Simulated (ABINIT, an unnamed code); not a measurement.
An unnamed-code input for a self-consistent single point of CoAl (P1, 2 atoms in the cell) (DFT, PBE, plane waves, default PAW files):

Unnamed-code input:
```yaml
crystal:
  lattice:
    - [2.802800, 0.000000, 0.000000]
    - [0.000000, 2.802800, 0.000000]
    - [0.000000, 0.000000, 2.802800]
  atoms:
    - { symbol: Al, position: [0.499132, 0.501521, 0.490224] }
    - { symbol: Co, position: [0.000868, -0.001521, 0.009776] }
kpoints:
  mp_grid: { grid: [8, 8, 8] }
hamiltonian:
  xc: pbe
  pseudopotentials: { kind: paw }
scf:
  occupations: { method: gaussian, width: 0.136 }
output:
  forces: true
  eigenvalues: true
  stress: true
```

### Question
Give the ABINIT input for the same structure, mesh, smearing and functional.

### Answer
This is the input that was run; spellings and numerical settings could be chosen otherwise.

```
# CoAl, PseudoDojo nc-sr-05 PBE standard
pp_dirpath "./"
pseudos "Al.upf, Co.upf"
acell 3*1.0
rprim
         5.2965243821    0.0000000000    0.0000000000
         0.0000000000    5.2965243821    0.0000000000
         0.0000000000    0.0000000000    5.2965243821
natom 2
ntypat 2
znucl 13 27
typat 1 2
xred
         0.4991320000    0.5015210000    0.4902240000
         0.0008680000    0.9984790000    0.0097760000
ecut 48 Ha
ixc 11
occopt 7
tsmear 0.136 eV
nband 15
kptopt 1
ngkpt 8 8 8
nshiftk 1
shiftk 0 0 0
nstep 100
tolvrs 1.0e-11
prtwf 0
prtden 0
enunit 1
```

Basis settings and potentials, where a program has them, do not carry over. This input uses DFT, PBE, plane waves, norm-conserving pseudopotentials (PseudoDojo nc-sr-05 PBE standard).

The starting cell has typed, rounded lattice constants, without a prior relaxation at this level. Its atoms were displaced at random from the sites of space group no. 221. For this run, on top of that: lattice scaled by 0.98.
